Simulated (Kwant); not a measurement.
Device: Ge/Si0.2Ge0.8 stack with 1 barrier. One parabolic valley. Leads of mass 0.12 mₑ with the band edge at 0; grid 0.1 nm; bias 0 V, dropping linearly over the stack.

```csv
layer,thickness (nm),band offset (eV),mass (mₑ)
1,2,0.12,0.14
```

Constants are typed, rounded textbook-type inputs, not results; the design itself was drawn at random and stands for no fabricated device.

Model: one-band effective-mass tight-binding model in one dimension, coherent, no space charge (Kwant).

Sweep values stay those of the base run.

The thickness of the first barrier was swept, all else fixed.

```csv
thickness of the first barrier (nm),transmission at E = 89.16 meV,transmission at E = 43.75 meV,transmission at E = 180.0 meV,mean transmission over the sweep
1.2,0.80,0.68,0.89,0.73
1.6,0.69,0.51,0.83,0.62
2,0.57,0.37,0.77,0.52
2.4,0.47,0.26,0.73,0.44
2.8,0.37,0.18,0.70,0.37
```

From the first row to the last the transmission at E = 89.16 meV goes from 0.80 to 0.37. From the first row to the last the transmission at E = 43.75 meV goes from 0.68 to 0.18.
